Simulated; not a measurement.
# How the band gap of PbS (Fm-3m, No. 225, 8 atoms in the cell; start mp-21276) moves with the method

No measured value is used here.

| level (code) | value (eV) | cell (Å³/atom) |
|---|---|---|
| LDA | 0.06 | 24.98 |
| PBEsol | 0.19 | 25.72 |
| PBE-D3(BJ) | 0.36 | 26.12 |
| PBE-D4 | 0.37 | 26.15 |
| r²SCAN | 0.69 | 26.66 |
| r²SCAN-D4 | 0.65 | 26.35 |
| r²SCAN+rVV10 | 0.59 | 26.22 |
| HSE06 | 0.88 | 26.66 |
| PBE0 | 1.46 | 26.66 |

Computed values are for a static lattice. Spin–orbit coupling is included only where a level's name says +SOC; with heavier elements it mostly lowers gaps and can invert bands.  LDA, PBEsol, PBE-D3(BJ), PBE-D4, r²SCAN, r²SCAN-D4, r²SCAN+rVV10, HSE06, PBE0: the gap is read on the k mesh or supercell of the run alone and can be too large. PBE-D3(BJ), PBE-D4: a distance lies near a switch of the dispersion term, which can move the cell. Values are at the level's own equilibrium cell; HSE06 at the r²SCAN cell; PBE0 at the r²SCAN cell. K meshes differ between the levels. The program's density-functional and Hartree–Fock values are scalar-relativistic unless marked +SOC, with PAW data made under PBE.

A start named mp-… is a Materials Project structure, which need not be a measured phase.

The program is a first-principles code.
